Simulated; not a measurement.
**Ag under a change: biaxial strain +4.88 %, plane normal [001], relaxed out of plane**

The parent structure is Ag in the fcc (Cu type) structure (space group Fm-3m, No. 225; a = 4.148 Å; relaxed with 0.1 eV smearing). Axes: x, y, z lie along the cube axes.

Modification: tensile biaxial strain of 4.88 % in the plane normal to [001], as in epitaxy on a mismatched substrate; the out-of-plane cell vector and the atoms relax.

Level of theory: PBE, scalar-relativistic without spin-orbit coupling. Settings: 27×27×27 k-points, 0.1 eV Fermi–Dirac smearing.

| quantity | base | changed | shift |
|---|---|---|---|
| volume per atom | 17.85 Å³ | 18.15 Å³ | +0.30 Å³ |
| shortest interatomic distance | 2.933 Å | 2.900 Å | -0.0336 Å |
| energy relative to the base (free energy F) | 0 meV/atom | +13 meV/atom | +13 meV/atom |
| band gap | zero | zero | – |
| out-of-plane strain | – | -7.56 % | – |
| ratio −ε⊥/ε∥ | – | 1.55 | – |
| mean in-plane stress (compression positive) | – | -1.8 GPa | – |

Cost of the whole job for the changed cell (relaxation, final SCF and bands): around 2.9 core-minutes (rough).

No phonon test of stability was made.
